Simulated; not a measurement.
# A computed series for Ba2FeMoO6: response to strain

Base system: Ba2FeMoO6 (space group Fm-3m, No. 225; ferrimagnetic, with a small Mo moment opposite to that of Fe).

```
Ba2FeMoO6
1.0
    0.00000     4.00613     4.00613
    4.00613     0.00000     4.00613
    4.00613     4.00613     0.00000
Ba Fe Mo O
2 1 1 6
Direct
  0.75000   0.75000   0.75000
  0.25000   0.25000   0.25000
  0.00000   0.00000   0.00000
  0.50000   0.50000   0.50000
  0.74242   0.25758   0.74242
  0.25758   0.74242   0.25758
  0.25758   0.25758   0.74242
  0.74242   0.74242   0.25758
  0.74242   0.25758   0.25758
  0.25758   0.74242   0.74242
```

Cartesian axes are those of the cell as printed.

Strains are applied to the cell and any free atomic positions relax; under biaxial strain the out-of-plane vector relaxes too.

Calculations: PBEsol (PAW; 420 eV plane waves; no spin-orbit coupling).

Notes on the quantities. energy relative to the base: free energy F; pressure: mean of the normal stresses, compression positive.

| change | energy relative to the base | pressure | shortest interatomic distance |
|---|---|---|---|
| base | 0 meV/atom | 0.0 GPa | 1.942 Å |
| biaxial strain +1.11 %, plane normal [111], relaxed out of plane | +3.0 meV/atom | -2.2 GPa | 1.947 Å |
| uniaxial strain ε_yy = −4.72 % | [?] | [?] | [?] |
| tensor shear ε_xz = −0.70 % | +0.7 meV/atom | 0.0 GPa | 1.942 Å |

What belongs in the blanks?


- uniaxial strain ε_yy = −4.72 %, energy relative to the base: +26 meV/atom
- uniaxial strain ε_yy = −4.72 %, pressure: 9.1 GPa
- uniaxial strain ε_yy = −4.72 %, shortest interatomic distance: 1.894 Å

Without a gap, meshes like the base's 10×10×10 leave anisotropic stresses uncertain by several tenths of a GPa, and small strain energies with them. Whether these cells are dynamically stable was not tested. No Hubbard U is applied and the magnetic state is the run's own (Ba2FeMoO6 ferrimagnetic); small cells can't hold the antiferromagnetic order that many such compounds have, so gaps and moments can be off. The base started in P-1 and relaxed to Fm-3m at this level.
